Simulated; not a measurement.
Worked example: self-consistent single point of a (001) slab of Ba2HfS4 (cut from a parent of space group no. 139; 14 atoms in the cell) in the unnamed code.

Method of the run: PBEsol, default PAW files made with PBE (plane waves; the unnamed code).

```xyz
14
Lattice="4.9620 0.0000 0.0000 0.0000 4.9620 0.0000 0.0000 0.0000 27.0817" Properties=species:S:1:pos:R:3 pbc="T T T"
Ba     0.0000     0.0000     7.3047
Ba     2.4810     2.4810    19.7771
Hf     0.0000     0.0000    17.5160
S      0.0000     2.4810    17.5160
S      2.4810     0.0000    17.5160
S      2.4810     2.4810     7.0000
S      0.0000     0.0000    20.0817
Ba     2.4810     2.4810    15.2550
Ba     0.0000     0.0000    11.8268
Hf     2.4810     2.4810     9.5657
S      2.4810     0.0000     9.5657
S      0.0000     2.4810     9.5657
S      0.0000     0.0000    14.9503
S      2.4810     2.4810    12.1314
```

Reference input (self-consistent single point, DFT, PBEsol, plane waves, default PAW files made with PBE): basis.ecutwfc = 420 eV; kpoints.mp_grid.grid = 3 3 1; hamiltonian.xc = pbesol; hamiltonian.pseudopotentials = {kind: paw} (the program's default PAW files); scf.occupations.method = fermi_dirac; scf.occupations.width = 0.05 eV. This run's input differs from it in these lines:

Unnamed-code input:
```diff
@@ -24,3 +24,3 @@
 kpoints:
-  mp_grid: { grid: [3, 3, 1] }
+  mp_grid: { grid: [5, 5, 1] }
 hamiltonian:
```

Log, with long lists cut:

```
SCF iter   1: F=—  HF=-61752.018443 eV  |F-HF|=—  |Δ(HF+E_count)|=         —  Δρ=3.69e-3  dr2=2.14e-1  ethr=1.77e-3  ⟨swp⟩=11.3  Hψ=2509  notcnv=0  defer=1
all-band conjugate gradients solve this SCF's bands
preconditioner: auto → Resta (q_TF=auto, 2.103 Å⁻¹)
SCF iter   2: F=—  HF=-61751.978697 eV  |F-HF|=—  |Δ(HF+E_count)|=   3.97e-2  Δρ=1.16e-3  dr2=1.51e-2  ethr=1.53e-4  ⟨swp⟩=3.0  Hψ=808  notcnv=0  defer=46
   [... lines left out ...]
SCF iter   6: F=—  HF=-61751.980277 eV  |F-HF|=—  |Δ(HF+E_count)|=   5.24e-4  Δρ=2.92e-5  dr2=7.92e-6  ethr=5.50e-8  ⟨swp⟩=2.0  Hψ=924  notcnv=0  defer=46
SCF iter   7: F=—  HF=-61751.980280 eV  |F-HF|=—  |Δ(HF+E_count)|=   2.93e-6  Δρ=1.06e-5  dr2=9.58e-7  ethr=5.65e-9  ⟨swp⟩=2.0  Hψ=880  notcnv=0  defer=46
SCF iter   8: F=—  HF=-61751.980282 eV  |F-HF|=—  |Δ(HF+E_count)|=   1.68e-6  Δρ=3.30e-6  dr2=1.14e-7  ethr=6.84e-10  ⟨swp⟩=2.0  Hψ=878  notcnv=0  defer=46
SCF iter   9: F=-61751.980282 eV  HF=-61751.980282 eV  |F-HF|=6.69e-9  |Δ(HF+E_count)|=   1.52e-7  Δρ=9.33e-7  dr2=1.03e-8  ethr=7.14e-11  ⟨swp⟩=16.0  Hψ=2593  notcnv=0
SCF 1 converged in 9 iterations: F = -61751.980282 eV  dr2 = 1.03e-8
Free energy (F): -61751.980282 eV
Internal energy: -61751.980202 eV  (E = F + TS)
E sigma→0 (E₀):  -61751.980242 eV
Entropy (-TS):   -0.000080 eV (-0.006 meV/atom)
Fermi energy:    2.954825 eV
--- Forces (eV/Å), atoms counted from 1 ---
  atom   1  Ba     0.00000000     0.00000000     0.57395088
  atom   2  Ba     0.00000000     0.00000000    -0.57395088
  atom   3  Hf     0.00000000     0.00000000     0.28203886
  atom   4  S      0.00000000     0.00000000     0.03894991
  atom   5  S      0.00000000     0.00000000     0.03894991
  atom   6  S      0.00000000     0.00000000     0.18009284
  atom   7  S      0.00000000     0.00000000    -0.18009284
  atom   8  Ba     0.00000000     0.00000000     0.01939014
   [... lines left out ...]
  atom  14  S      0.00000000     0.00000000     0.06024002
--- Stress (GPa, compression-positive) ---
       -2.111386       0.000000       0.000000
        0.000000      -2.111386       0.000000
        0.000000       0.000000      -1.623315
  P = ⅓ Tr σ = -1.9487 GPa (-19.487 kbar)
  The stress holds the Pulay correction. Without it, at fixed plane waves, as pw.x and ABINIT print it: P = -1.9543 GPa
```

The run converged in 9 iterations. Against the reference run the free energy drops by 10.8 meV/atom, the largest force moves little (0.576 to 0.574 eV/Å) and the gap on the mesh goes from 0.849 to 0.859 eV.

The starting cell comes from a database of computed structures (which also holds hypothetical and non-ambient phases and stackings), without a prior relaxation at this level. The slab is cut from that crystal, and its faces are unrelaxed. Its lattice was rescaled by up to half a per cent. Spin-orbit coupling is off. Spin polarisation is off, though cut faces can carry moments; a gap of a slab can lie between surface states.
